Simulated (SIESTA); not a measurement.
# Several settings converged on LiI (I4mm, 2 atoms in the cell)

```
CELL_PARAMETERS angstrom
      0.00000     3.02505     3.02505
      3.02505     0.00000     3.02505
      3.02505     3.02505     0.00000
ATOMIC_POSITIONS crystal
  Li 0.00826 0.00826 0.99174
  I  0.50000 0.50000 0.50000
```

Base method: GGA PBE, numerical atomic orbitals TZP, PseudoDojo PBE standard norm-conserving potentials (rewritten from UPF to PSML) (SIESTA 5.4.2).

Base settings: XC.functional = GGA; XC.authors = PBE; potentials = PseudoDojo PBE standard; PAO.BasisSize = TZP; PAO.EnergyShift = 0.01 Ry; MeshCutoff = 300 Ry; kgrid.MonkhorstPack = 6 6 6; OccupationFunction = FD; ElectronicTemperature = 50 meV; PAO.Polarization.NonPerturbative = true.

**The cutoff of the real-space grid**

The second cell is the first with its lattice scaled by 0.98.

The k-point mesh stays at the base's, so the ladder's end is converged at best in this setting alone.

Only quantities that move along the ladder and can be compared are tabulated.

| MeshCutoff | free energy less the last step's (meV/atom) | energy of the compressed cell less the first (meV/atom) | pressure (GPa) |
|---|---|---|---|
| 120 Ry (130 Ry used) | -26.23 | 5.23 | -0.18 |
| 180 Ry (204 Ry used) | -9.40 | 3.68 | -0.26 |
| 270 Ry (294 Ry used) | -3.63 | 2.86 | -0.33 |
| 360 Ry (362 Ry used) | -1.98 | 2.72 | -0.37 |
| 405 Ry (522 Ry used) | -0.63 | 2.59 | -0.40 |
| 525 Ry (566 Ry used) | -0.48 | 2.44 | -0.39 |
| 720 Ry (815 Ry used) | 0.00 | 2.55 | -0.38 |

Coarsest MeshCutoff that holds the pressure within 0.1 GPa of the last step, with all finer ones: 270 Ry (294 Ry used); the step before is off by 0.12 GPa.

Coarsest MeshCutoff that holds the free energy within 5 meV/atom of the last step, with all finer ones: 270 Ry (294 Ry used); the step before is off by 9.4 meV/atom.

Coarsest MeshCutoff that holds the energy of the compressed cell less the first within 2 meV/atom of the last step, with all finer ones: 180 Ry (204 Ry used); the step before is off by 2.7 meV/atom.

The energy difference between the two cells stays within 1 meV/atom of the last step's from 270 Ry on, the total only from 405 Ry on: much of the error is common to both cells and cancels.

**The same cutoff at other steps**

The potential files are the base's. The second cell is the first with its lattice scaled by 0.98.

The k-point mesh stays at the base's, so the ladder's end is converged at best in this setting alone.

Only quantities that move along the ladder and can be compared are tabulated.

| MeshCutoff | free energy less the last step's (meV/atom) | energy of the compressed cell less the first (meV/atom) | pressure (GPa) |
|---|---|---|---|
| 135 Ry (204 Ry used) | -9.17 | -11.61 | -0.26 |
| 210 Ry (232 Ry used) | -6.57 | 1.08 | -0.29 |
| 255 Ry (294 Ry used) | -3.40 | 2.86 | -0.33 |
| 450 Ry (522 Ry used) | -0.41 | 2.59 | -0.40 |
| 600 Ry (661 Ry used) | 0.00 | 2.57 | -0.38 |

Coarsest MeshCutoff that holds the pressure within 0.1 GPa of the last step, with all finer ones: 210 Ry (232 Ry used); the step before is off by 0.12 GPa.

Coarsest MeshCutoff that holds the free energy within 2 meV/atom of the last step, with all finer ones: 450 Ry (522 Ry used); the step before is off by 3.4 meV/atom.

Coarsest MeshCutoff that holds the energy of the compressed cell less the first within 2 meV/atom of the last step, with all finer ones: 210 Ry (232 Ry used); the step before is off by 14 meV/atom. At 135 and 210 Ry the compressed cell gets a coarser grid than the first, so the grid errors don't cancel there: the negative difference at 135 Ry is an artefact of this.

The energy difference between the two cells stays within 1 meV/atom of the last step's from 255 Ry on, the total only from 450 Ry on: much of the error is common to both cells and cancels.

**The relaxed cell against the cutoff**

On LiI (Fm-3m, 2 atoms in the cell): atoms on their sites.

In this ladder: MD.TypeOfRun = CG; MD.Steps = 40; MD.MaxForceTol = 0.02 eV/Ang; MD.VariableCell = true; MD.MaxStressTol = 0.05 GPa.

The k-point mesh stays at the base's, so the ladder's end is converged at best in this setting alone.

Only quantities that move along the ladder and can be compared are tabulated.

| MeshCutoff | relaxed volume (Å³/atom) | relaxation steps |
|---|---|---|
| 180 Ry (205 Ry used) | 27.311 | 3 |
| 210 Ry (234 Ry used) | 27.264 | 3 |
| 255 Ry (297 Ry used) | 27.185 | 3 |
| 300 Ry (367 Ry used) | 27.172 | 3 |
| 360 Ry (367 Ry used) | 27.126 | 5 |
| 450 Ry (529 Ry used) | 27.152 | 3 |
| 600 Ry (669 Ry used) | 27.150 | 3 |

The steps at 300 and 360 Ry use the same grid cutoff, yet end at 27.172 and 27.126 Å³/atom. The relaxation's own scatter is thus as large as the changes from 255 Ry on, and these say nothing about the cutoff.

At the lowest cutoff the cell relaxes to a volume 0.6 % larger than at the highest.

On the base run: the starting cell has typed, rounded lattice constants, without a prior relaxation at this level. Its lattice was rescaled by up to half a per cent. One atom was moved a little off its site on purpose. Values carry the incompleteness of an atom-centred basis.

Left out of this page: 6 runs of the series outside the window shown, repeating another row's setting, or not comparable.
